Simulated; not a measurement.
A 95-atom cell of C on the Zr site + O vacancy in polar orthorhombic ZrO2, charge +1, off equilibrium (a step of a relaxation). These are PBE, PAW (plane waves to 420 eV) values and carry that method's errors. 2×2×2 shifted k-points, spin-polarised from a moment of 1 μB. The relaxation began from the geometry relaxed at the charge before, with small random moves.

```
95
Lattice="10.648 0.000 0.000 0.000 10.196 0.000 0.000 0.000 10.256" Properties=species:S:1:pos:R:3 pbc="T T T"
C      0.377     0.004     1.453
Zr     2.501     1.424     3.902
Zr     2.765     3.689     1.288
Zr     5.143     3.785     3.885
O      0.627     0.543     3.982
O      1.358     2.834    -0.087
O      1.445     2.829     2.675
O      1.551     0.283     1.023
O      3.398     4.823     3.165
O      3.854     2.273     0.051
O      4.159     2.418     2.592
O      4.576     4.738     0.559
Zr     0.221     1.319     6.289
Zr     2.440     1.505     8.894
Zr     2.828     3.784     6.424
Zr     5.145     3.766     8.996
O      0.706     0.373     8.342
O      1.305     2.851     5.202
O      1.397     2.767     7.648
O      2.119     0.480     6.001
O      3.364     4.781     8.262
O      3.890     2.384     5.160
O      4.068     2.404     7.722
O      4.609     4.786     5.688
Zr     0.151     6.500     1.280
Zr     2.504     6.507     3.903
Zr     2.927     8.749     1.374
Zr     5.144     8.835     3.942
O      0.713     5.564     3.160
O      1.201     7.907     0.041
O      1.425     7.920     2.634
O      1.936     5.488     0.625
O      3.322     9.866     3.206
O      3.883     7.424     0.061
O      4.115     7.482     2.614
O      4.521     9.869     0.657
Zr     0.175     6.474     6.427
Zr     2.449     6.430     9.027
Zr     2.841     8.862     6.513
Zr     5.129     8.873     9.026
O      0.701     5.442     8.290
O      1.245     7.916     5.208
O      1.417     7.830     7.737
O      1.945     5.496     5.693
O      3.328     9.844     8.438
O      3.899     7.474     5.188
O      4.104     7.500     7.745
O      4.642     9.835     5.763
Zr     5.510     1.386     1.295
Zr     7.712     1.261     3.972
Zr     8.108     3.834     1.191
Zr    10.655     3.849     3.909
O      6.003     0.290     3.147
O      6.468     2.748     0.014
O      6.982     2.591     2.543
O      7.276     0.319     0.567
O      8.820     4.604     3.040
O      9.065     2.508    -0.038
O      9.905     4.850     0.510
Zr     5.457     1.383     6.471
Zr     7.824     1.386     8.982
Zr     8.187     3.710     6.385
Zr    10.491     3.668     9.022
O      5.994     0.373     8.303
O      6.516     2.709     5.143
O      6.760     2.744     7.691
O      7.235     0.332     5.761
O      8.680     4.778     8.181
O      9.245     2.387     4.885
O      9.431     2.331     7.590
O      9.956     4.776     5.679
Zr     5.462     6.425     1.279
Zr     7.872     6.384     3.847
Zr     8.044     8.802     1.343
Zr    10.469     8.880     3.925
O      6.138     5.347     3.036
O      6.492     7.844     0.065
O      6.770     7.785     2.621
O      7.230     5.471     0.490
O      8.728     9.880     3.150
O      9.178     7.591    -0.005
O      9.398     7.456     2.558
O     10.042     9.971     0.670
Zr     5.493     6.472     6.452
Zr     7.844     6.457     8.953
Zr     8.136     8.795     6.444
Zr    10.490     8.836     8.876
O      6.028     5.445     8.245
O      6.579     7.798     5.149
O      6.760     7.824     7.737
O      7.274     5.399     5.636
O      8.684     9.828     8.367
O      9.225     7.447     5.123
O      9.412     7.453     7.681
O      9.887     9.764     5.903
```

Which atoms (counted from 1) feel the largest forces, and how much energy is released by the end of this relaxation?


```
atom     Fx     Fy     Fz  size (eV/Å)
----  -----  -----  -----  -----------
C1     0.24   0.03  -2.32         2.33
O83    0.72   0.18   1.22         1.42
O8    -0.84  -0.12   0.82         1.18
Zr50   0.08  -0.33  -0.13         0.37
```
Relaxation lowers the energy by 0.33 eV.
